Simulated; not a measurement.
Input and output of a self-consistent single point for a (100) slab of Cd (cut from hypothetical simple cubic Cd, not the hcp ground state; 3 atoms in the cell) (unnamed code).

Method of the run: PBE (plane waves, PAW; the unnamed code).

```
Cd
1.0
    2.89270     0.00000     0.00000
    0.00000     2.89270     0.00000
    0.00000     0.00000    15.78540
Cd
3
Cartesian
  0.00000   0.00000   4.99999
  0.00000   0.00000   7.89270
  0.00000   0.00000  10.78541
```

Reference input (self-consistent single point, DFT, PBE, plane waves, default PAW files): basis.ecutwfc = 30.9 Ry; kpoints.mp_grid.grid = 8 8 1; hamiltonian.xc = pbe; hamiltonian.pseudopotentials = {kind: paw} (the program's default PAW files); scf.occupations.method = fermi_dirac; scf.occupations.width = 0.0073 Ry. This run's input differs from it in these lines:

Unnamed-code input:
```diff
@@ -12,3 +12,3 @@
 kpoints:
-  mp_grid: { grid: [8, 8, 1] }
+  mp_grid: { grid: [15, 15, 1] }
 hamiltonian:
```

The program printed (abridged):

```
SCF iter   1: F=—  HF=-24762.667133 eV  |F-HF|=—  |Δ(HF+E_count)|=         —  Δρ=1.52e-3  dr2=3.46e-2  ethr=1.77e-3  ⟨swp⟩=7.1  Hψ=5080  notcnv=0
all-band conjugate gradients solve this SCF's bands
preconditioner: auto → LDOS
SCF iter   2: F=—  HF=-24762.664351 eV  |F-HF|=—  |Δ(HF+E_count)|=   2.78e-3  Δρ=1.38e-3  dr2=3.00e-3  ethr=5.77e-5  ⟨swp⟩=2.1  Hψ=2276  notcnv=0  defer=1
   [... lines left out ...]
SCF iter   4: F=—  HF=-24762.663531 eV  |F-HF|=—  |Δ(HF+E_count)|=   2.29e-4  Δρ=1.59e-4  dr2=1.89e-4  ethr=2.53e-6  ⟨swp⟩=2.1  Hψ=2085  notcnv=0  defer=1
SCF iter   5: F=—  HF=-24762.663509 eV  |F-HF|=—  |Δ(HF+E_count)|=   2.20e-5  Δρ=5.01e-5  dr2=3.96e-6  ethr=3.15e-7  ⟨swp⟩=1.9  Hψ=1579  notcnv=0  defer=1
SCF iter   6: F=—  HF=-24762.663487 eV  |F-HF|=—  |Δ(HF+E_count)|=   2.21e-5  Δρ=8.19e-6  dr2=6.72e-8  ethr=1.67e-10  ⟨swp⟩=6.9  Hψ=6547  notcnv=0
SCF iter   7: F=-24762.663487 eV  HF=-24762.663487 eV  |F-HF|=2.66e-9  |Δ(HF+E_count)|=   9.64e-8  Δρ=1.34e-6  dr2=3.62e-9  ethr=1.12e-10  ⟨swp⟩=4.1  Hψ=5005  notcnv=0
SCF 1 converged in 7 iterations: F = -24762.663487 eV  dr2 = 3.62e-9
Free energy (F): -24762.663487 eV
Internal energy: -24762.612851 eV  (E = F + TS)
E sigma→0 (E₀):  -24762.638169 eV
Entropy (-TS):   -0.050636 eV (-16.879 meV/atom)
Fermi energy:    5.113835 eV
--- Forces (eV/Å), atoms counted from 1 ---
  atom   1  Cd     0.00000000     0.00000000    -0.31126031
  atom   2  Cd     0.00000000    -0.00000000     0.00000000
  atom   3  Cd     0.00000000     0.00000000     0.31126031
--- Stress (GPa, compression-positive) ---
        1.083418       0.000000       0.000000
        0.000000       1.083418       0.000000
        0.000000       0.000000       2.197272
  P = ⅓ Tr σ = 1.4547 GPa (14.547 kbar)
  The stress holds the Pulay correction. Without it, at fixed plane waves, as pw.x and ABINIT print it: P = 1.4226 GPa
```

The run converged in 7 iterations. Against the reference run the free energy rises by 25.9 meV/atom and the largest force goes from 0.260 to 0.311 eV/Å.

The starting cell was generated: Cd placed on the simple cubic prototype, without a prior relaxation; real cadmium is hcp. The slab is cut from that crystal, and its faces are unrelaxed.
